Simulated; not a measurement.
Electronic density of states of amorphous In$_{48}$O$_{70}$, density 6.26 g/cm³, on a 2×2×2 Γ-centred mesh with a Gaussian width of 0.1 eV; energies count from the Fermi level. Cell and mesh are small, so fine structure isn't converged. These are PBE, scalar-relativistic without spin-orbit coupling (plane waves to 420 eV, PAW) values and carry that method's errors. Sampling: a 2×2×2 Γ-centred mesh; Fermi-Dirac width 0.02 eV; no spin polarisation. The usual formal charges leave 4 electrons over. The spare electrons fill defect levels or the bottom of the conduction band, and the levels at the Fermi energy are partly filled.

A CHGNet melt-quench gave the starting glass, which DFT then relaxed. O atoms were pushed apart under 1.9 Å during the dynamics, to hinder bonds among them. The hot cell started wider than the set density and was brought back towards it in steps. It is the lowest in DFT energy of 4 quenches. It is a model cell: composition and starting density were chosen by hand, and all elements were melted together. No dispersion term was used. Its density started from a set value of 6.16 and ended at 6.26 g/cm³. Cooling (nominally 88 K/ps over its main leg) ran many orders faster than in experiment, which tends to leave more defects and strain. Values belong to this one cell and scatter from quench to quench. Volume and shape were free in the relaxation. On a 2×2×2 Γ-centred mesh force components of up to 0.13 eV/Å stay, since the relaxation ran on the zone centre alone.

```tsv
E - EF (eV)	states/(eV atom)
-12.00	0.00
-11.90	0.00
-11.80	0.00
-11.70	0.00
-11.60	0.00
-11.50	0.00
-11.40	0.00
-11.30	0.00
-11.20	0.00
-11.10	0.00
-11.00	0.00
-10.90	0.00
-10.80	0.00
-10.70	0.00
-10.60	0.00
-10.50	0.00
-10.40	0.00
-10.30	0.00
-10.20	0.00
-10.10	0.00
-10.00	0.00
-9.90	0.00
-9.80	0.00
-9.70	0.00
-9.60	0.00
-9.50	0.00
-9.40	0.00
-9.30	0.00
-9.20	0.00
-9.10	0.00
-9.00	0.00
-8.90	0.00
-8.80	0.00
-8.70	0.00
-8.60	0.00
-8.50	0.00
-8.40	0.00
-8.30	0.00
-8.20	0.00
-8.10	0.00
-8.00	0.00
-7.90	0.00
-7.80	0.00
-7.70	0.00
-7.60	0.00
-7.50	0.00
-7.40	0.05
-7.30	0.15
-7.20	0.24
-7.10	0.35
-7.00	0.43
-6.90	0.47
-6.80	0.49
-6.70	0.51
-6.60	0.53
-6.50	0.50
-6.40	0.45
-6.30	0.46
-6.20	0.47
-6.10	0.41
-6.00	0.35
-5.90	0.31
-5.80	0.26
-5.70	0.27
-5.60	0.33
-5.50	0.39
-5.40	0.43
-5.30	0.47
-5.20	0.50
-5.10	0.54
-5.00	0.56
-4.90	0.58
-4.80	0.61
-4.70	0.62
-4.60	0.60
-4.50	0.61
-4.40	0.64
-4.30	0.68
-4.20	0.71
-4.10	0.69
-4.00	0.70
-3.90	0.70
-3.80	0.74
-3.70	0.76
-3.60	0.78
-3.50	0.80
-3.40	0.81
-3.30	0.83
-3.20	0.85
-3.10	0.88
-3.00	0.90
-2.90	0.91
-2.80	0.94
-2.70	0.95
-2.60	0.97
-2.50	1.02
-2.40	1.05
-2.30	1.09
-2.20	1.13
-2.10	1.09
-2.00	0.91
-1.90	0.62
-1.80	0.29
-1.70	0.14
-1.60	0.09
-1.50	0.02
-1.40	0.00
-1.30	0.00
-1.20	0.01
-1.10	0.04
-1.00	0.06
-0.90	0.04
-0.80	0.01
-0.70	0.00
-0.60	0.02
-0.50	0.03
-0.40	0.02
-0.30	0.01
-0.20	0.01
-0.10	0.04
0.00	0.06
0.10	0.05
0.20	0.05
0.30	0.05
0.40	0.03
0.50	0.04
0.60	0.06
0.70	0.05
0.80	0.05
0.90	0.04
1.00	0.07
1.10	0.10
1.20	0.11
1.30	0.13
1.40	0.14
1.50	0.14
1.60	0.13
1.70	0.13
1.80	0.11
1.90	0.12
2.00	0.15
2.10	0.18
2.20	0.22
2.30	0.23
2.40	0.26
2.50	0.28
2.60	0.27
2.70	0.27
2.80	0.28
2.90	0.28
3.00	0.32
3.10	0.35
3.20	0.38
3.30	0.41
3.40	0.39
3.50	0.34
3.60	0.32
3.70	0.35
3.80	0.32
3.90	0.30
4.00	0.34
4.10	0.31
4.20	0.28
4.30	0.28
4.40	0.25
4.50	0.26
4.60	0.27
4.70	0.28
4.80	0.30
4.90	0.28
5.00	0.26
5.10	0.27
5.20	0.31
5.30	0.33
5.40	0.32
5.50	0.33
5.60	0.35
```
